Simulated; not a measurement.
# beta Si3N4: the defect C on the N site + 1 H

Computed with PBE, PAW (plane waves to 420 eV). A supercell of 84 sites (1×1×3 repeats of a cell of 28 atoms) was used; the energies come from a 2×2×2 shifted sampling of its zone. Sites at the start: the N(1) site; H antibonding at the dopant. Finite-size correction: monopole term and site-potential alignment. Dielectric constants: PBE linear response of the host. Host gap at this level: 4.25 eV. A cell of this size leaves errors of a few tenths of an eV. PBE underestimates the host's gap, which shifts levels and can delocalise carriers. Spin–orbit coupling is left out. Each state is the lowest found from its start.

The name describes the start; the neighbours show where the atoms ended.

Charges with a result: +1, 0. Others weren't obtained, and one of them could lie lower, also by skipping a charge.

| charge | moment (μB) | largest move off a lattice site (Å) | neighbours of the last H atom of the defect at the end (Å) | image correction with alignment (eV) |
|---|---|---|---|---|
| +1 | 1.0 | 0.12 | N 1.04 | 0.20 |
| 0† | not spin-polarised | 0.12 | N 1.04 | 0.08 |

† Not settled in this cell, so no level is given: charge 0: its 0.08 eV is a correction for the moments of the charge distribution, which the +1 state lacks. The monopole and alignment terms vanish without a net charge.

Flagged in the runs: a doubtful potential alignment, a host whose relaxation on this sampling wasn't shown to rest.
